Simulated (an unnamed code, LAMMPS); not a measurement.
Crystalline C, 1728 atoms, one frame of classical dynamics at 1200 K, cell scaled from the potential's lattice parameter to the PBE one and held. Cell 21.43 × 21.43 × 21.43 Å, C1728, 1728 atoms. Prepared with Erhart-Albe potential (SiC_Erhart-Albe.tersoff) run with LAMMPS: 30 ps at 1200 K at fixed volume, last frame. 

Basis: localised support functions (accuracy medium) on a full density matrix. k-points: zone centre alone; occupations: Fermi-Dirac, 0.10 eV; spin polarisation not allowed. No spin-orbit coupling.

What is the computed energy and bonding (PBE, support functions at accuracy medium on the grid of 420 eV (unnamed code))?


* **energy of this one frame (with the electrons' smearing term) over the static perfect crystal, per atom**: 0.109 eV/atom
* **coordination (neighbours within 1.794 Å)**: 100.0 % 4-fold
* **C-C bonds, mean ± spread**: 1.549 ± 0.053 Å
* **bond angles, mean ± spread**: 109.4° ± 3.3°
* **pressure (static part)**: 3.59 GPa
